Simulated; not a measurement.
```
AlAs
1.0
    0.00000     2.92653     2.92653
    2.92653     0.00000     2.92653
    2.92653     2.92653     0.00000
As Al
1 1
Direct
  0.75000   0.75000   0.75000
  0.00000   0.00000   0.00000
```

No spin polarisation.

Calculations: r2SCAN, PAW, 500 eV (no spin-orbit coupling), earlier PAW set. Settings: 10×10×10 k-points, 0.05 eV Fermi–Dirac smearing.

Q: Estimate the band gap.

A: 1.87 eV.

Q: Estimate the pressure.

A: -5.74 GPa.

The cells carry an imposed strain or load. No phonon test of stability was made. The cell was made from AlAs in the zinc blende structure (space group F-43m, No. 216) by this change: isotropic strain +3.11 %.
